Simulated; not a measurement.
FeNi3, magnetic orders

The parent structure is FeNi$_{3}$ in the Cu3Au type structure (space group Pm-3m, No. 221; a = 3.544 Å; ferromagnetic).

Each order is relaxed in cell and atoms; arrows give the starting signs on the magnetic atoms.

Levels (PAW): PBE (420 eV, no spin-orbit coupling); PBEsol (420 eV, spin-orbit coupling left out).

The base cell above is that of PBE; each level relaxes its own structures.

Notes on the quantities. energy relative to the base: σ→0; to 0.01 eV only: unlike meshes or grids.

| case | energy relative to the base, PBE | energy relative to the base, PBEsol |
|---|---|---|
| non-magnetic | +0.26 eV/atom | +0.23 eV/atom |
| ↑↑↑↑↑↓↓↓ start, q = (0, 1/2, 1/2), 8 atoms | 0.00 eV/atom | 0.00 eV/atom |
| ↑↓↑↓↓↑↑↑ start, q = (0, 0, 1/2), 8 atoms | 0.00 eV/atom | 0.00 eV/atom |
| ↑↓↑↓↑↓↑↑ start, q = (0, 0, 1/2), 8 atoms | 0.00 eV/atom | 0.00 eV/atom |
| ↑↑↓↓↑↓↓↓ start, q = (0, 0, 1/2), 8 atoms | 0.00 eV/atom | 0.00 eV/atom |

The two levels differ by at most about 0.04 eV/atom. Both put the non-magnetic state above the ferromagnetic one.

The magnetic state is the one reached from the starting moments; the real material's order can differ, and small cells can't hold many antiferromagnetic ones. Whether these cells are dynamically stable was not tested. All four starts with antiparallel moments ended in the ferromagnetic state of the base at both levels, so their 0.00 eV/atom is that same state found again, not the energy of another magnetic order. Seeded moments were not kept for ↑↑↑↑↑↓↓↓ start, q = (0, 1/2, 1/2), 8 atoms, ↑↓↑↓↓↑↑↑ start, q = (0, 0, 1/2), 8 atoms, ↑↓↑↓↑↓↑↑ start, q = (0, 0, 1/2), 8 atoms and ↑↑↓↓↑↓↓↓ start, q = (0, 0, 1/2), 8 atoms. Spin-polarised in the final run: PBE base, PBEsol base, PBE ↑↑↑↑↑↓↓↓ start, q = (0, 1/2, 1/2), 8 atoms, PBEsol ↑↑↑↑↑↓↓↓ start, q = (0, 1/2, 1/2), 8 atoms, PBE ↑↓↑↓↓↑↑↑ start, q = (0, 0, 1/2), 8 atoms and PBEsol ↑↓↑↓↓↑↑↑ start, q = (0, 0, 1/2), 8 atoms and more; the other runs are not.
